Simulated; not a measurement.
# PbS: isotropic strain −3.44 %

Take PbS in the rock salt structure (space group Fm-3m, No. 225; a = 5.9742 Å) as the base.

Modification: the cell is scaled by 0.9656 in all directions, atoms relaxed at fixed cell.

Computed with r2SCAN, PAW, 500 eV (no spin-orbit coupling). k-mesh 10×10×10 (Γ-centred); smearing 0.05 eV (Fermi–Dirac).

The volume per atom falls by 2.657 Å³ to 24.00 Å³ and the space group is still Fm-3m (No. 225). The shortest interatomic distance falls by 0.103 Å to 2.884 Å and the energy increases by 58 meV/atom. The pressure rises by 7.59 GPa to 7.60 GPa and the band gap falls by 0.45 eV to 0.24 eV. The gap character stays direct at L and the width of the top valence band rises by 0.92 eV (3.46 eV → 4.38 eV). The electron mass changes from 0.19 mₑ along k, 0.17 mₑ across (at L) to 0.078 mₑ along k, 0.16 mₑ across (at L) and the valley order (the lowest conduction-band minima on the path, energy above the VBM, named in the base's zone) changes from L along ⟨111⟩ 0.69 eV; a point along ⟨110⟩, about 0.6 Å⁻¹ from Γ 1.58 eV to L along ⟨111⟩ 0.24 eV; a point along ⟨110⟩, about 0.7 Å⁻¹ from Γ 1.26 eV.

Final structure:

```yaml
crystal:
  lattice:
    - [0.00000, 2.88436, 2.88436]
    - [2.88436, 0.00000, 2.88436]
    - [2.88436, 2.88436, 0.00000]
  atoms:
    - { symbol: S, position: [0.00000, 0.00000, 0.00000] }
    - { symbol: Pb, position: [0.50000, 0.50000, 0.50000] }
```

With Pb present, leaving out spin-orbit coupling can change the band edges. Effective masses come from finite differences of ±0.01 Å⁻¹. Along k means along the line from Γ to the band edge. No phonon test of stability was made. A zero or small gap of PbS under isotropic strain −3.44 % can be the functional's error rather than a property of the material.
